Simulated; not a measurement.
Take a 16-atom supercell of TaC in the rock salt structure (space group Fm-3m, No. 225; a = 4.476 Å) at its relaxed geometry as the base.

Computed with PBE, without spin-orbit coupling.

Base values:

```
Quantity   Result
--------  -------
Pressure  0.0 GPa
```

Modification: one C atom is replaced by Ta, atoms relaxed at fixed cell, starting from a slightly rattled geometry.

Question: How does this affect the largest displacement of a host atom from its site in the perfect cell?

Answer: The largest displacement of a host atom from its site in the perfect cell comes out as 0.43 Å.

Question: Predict the new pressure.

Answer: The pressure goes from zero to 33.9 GPa.

Question: Estimate the effect on the shift of the substituted atom off its lattice site.

Answer: The shift of the substituted atom off its lattice site is 0.65 Å.

In so small a cell the defect repeats every few ångströms: this is an ordered compound, not a dilute defect. All final runs are without spin polarisation. An odd electron count without spin: Ta9C7. The defect cell is not spin-polarised.
